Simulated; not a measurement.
**Effect of tensor shear ε_xz = −1.82 % on CuCl**

Base system: CuCl in the zinc blende structure (space group F-43m, No. 216; a = 5.424 Å). Axes: x, y, z lie along the cube axes.

Modification: tensor shear ε_xz = −1.82 % (engineering shear γ = -0.0364); the atoms relax in the strained cell.

All numbers come from PBE (PAW; 420 eV plane waves; without spin-orbit coupling). k-mesh 11×11×11 (Γ-centred); smearing 0.05 eV (Fermi–Dirac).

The volume per atom stays essentially unchanged (19.95 Å³ against 19.94 Å³) and the space group changes from F-43m (No. 216) to Imm2 (No. 44). The shortest interatomic distance decreases by 0.009 Å to 2.340 Å and the energy increases by 1.3 meV/atom. The pressure (mean of the normal stresses, compression positive) stays essentially unchanged (0.0 kbar against -0.3 kbar) and the band gap decreases by 0.03 eV (0.53 eV → 0.50 eV). The gap character stays direct at Γ and the valence-band top at Γ (three highest levels, from the VBM) goes from 0.00, 0.00, 0.00 eV to 0.00, -0.03, -0.07 eV. The largest internal atomic displacement amounts to 0.033 Å and the stress (xx, yy, zz, yz, xz, xy; compression positive) is (-0.05, 0.00, -0.05, 0.00, 0.60, 0.00) GPa.

Cost of the whole job for the changed cell (relaxation, final SCF and bands): about 30 core-seconds (a rough figure).

Whether these cells are dynamically stable was not tested. No Hubbard U is applied. All final runs are without spin polarisation. k-point labels follow each cell's own Brillouin zone.
